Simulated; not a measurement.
Convergence study of the k-point mesh for CsH (P4mm, 2 atoms in the cell)

```
CELL_PARAMETERS angstrom
      3.79932     0.00000     0.00000
      0.00000     3.79932     0.00000
      0.00000     0.00000     3.79932
ATOMIC_POSITIONS crystal
  Cs 0.00000 0.00000 0.01316
  H  0.50000 0.50000 0.50000
```

Level of theory: LDA (PW92), default PAW files made with PBE (plane waves).

Base settings: basis.ecutwfc = 420 eV; kpoints.mp_grid.grid = 7 7 7; hamiltonian.xc = lda; hamiltonian.pseudopotentials = {kind: paw} (the program's default PAW files); scf.occupations.method = fixed.

The second cell is the first with its lattice scaled by 0.98.

Only quantities that move along the ladder and can be compared are tabulated.

The count of work is k-points × plane waves × bands × iterations; it is no time. 

The starting cell comes from a database of computed structures (which also holds hypothetical and non-ambient phases and stackings), without a prior relaxation at this level. Its lattice was rescaled by up to half a per cent. One atom was moved a little off its site on purpose. The program's pressure includes its estimate of the finite-basis (Pulay) stress.

Steps (kpoints.mp_grid.grid): 2 2 2; 3 3 3; 4 4 4; 5 5 5; 6 6 6; 7 7 7; 8 8 8; 9 9 9; 10 10 10; 11 11 11; 12 12 12; 14 14 14; 15 15 15; 17 17 17; 19 19 19.

### Question
What is the coarsest kpoints.mp_grid.grid that holds the energy of the compressed cell less the first within 0.5 meV/atom of the last step, with all finer ones?

### Answer
4 4 4, at 0.033 of the last step's count of work; the step before is off by 1.0 meV/atom.

### Question
What is the coarsest kpoints.mp_grid.grid that holds the pressure within 0.5 GPa of the last step, with all finer ones?

### Answer
3 3 3, at 0.011 of the last step's count of work; the step before is off by 1.9 GPa.

### Question
What is the coarsest kpoints.mp_grid.grid that holds the free energy within 1 meV/atom of the last step, with all finer ones?

### Answer
5 5 5, at 0.033 of the last step's count of work; the step before is off by 1.2 meV/atom.

| kpoints.mp_grid.grid | free energy less the last step's (meV/atom) | energy of the compressed cell less the first (meV/atom) | pressure (GPa) | largest difference of a force vector from the last step's (eV/Å) | gap on the mesh (eV) | count of work / last |
|---|---|---|---|---|---|---|
| 2 2 2 | 114.86 | 6.79 | 0.07 | 0.047 | 2.246 | 0.011 |
| 3 3 3 | -1.47 | -13.78 | -1.71 | 0.000 | 3.776 | 0.011 |
| 4 4 4 | 1.24 | -14.51 | -1.77 | 0.001 | 2.334 | 0.033 |
| 5 5 5 | -0.19 | -14.80 | -1.80 | 0.000 | 3.101 | 0.033 |
| 6 6 6 | 0.05 | -14.77 | -1.79 | 0.000 | 2.338 | 0.073 |
| 7 7 7 | -0.02 | -14.79 | -1.79 | 0.000 | 2.795 | 0.073 |
| 8 8 8 | 0.01 | -14.79 | -1.79 | 0.000 | 2.338 | 0.14 |
| 9 9 9 | 0.00 | -14.79 | -1.79 | 0.000 | 2.638 | 0.14 |
| 10 10 10 | 0.00 | -14.79 | -1.79 | 0.000 | 2.338 | 0.23 |
| 11 11 11 | 0.00 | -14.79 | -1.79 | 0.000 | 2.548 | 0.23 |
| 12 12 12 | 0.00 | -14.79 | -1.79 | 0.000 | 2.338 | 0.36 |
| 14 14 14 | 0.00 | -14.79 | -1.79 | 0.000 | 2.338 | 0.52 |
| 15 15 15 | 0.00 | -14.79 | -1.79 | 0.000 | 2.457 | 0.52 |
| 17 17 17 | 0.00 | -14.79 | -1.79 | 0.000 | 2.432 | 0.74 |
| 19 19 19 | 0.00 | -14.79 | -1.79 | 0.000 | 2.414 | 1.0 |

The energy difference between the two cells stays within 1 meV/atom of the last step's from 4 4 4 on, the total only from 5 5 5 on: much of the error is common to both cells and cancels.

The gap on the mesh jumps up and down from mesh to mesh; it is no smooth measure of convergence.

Keys are those of the program.
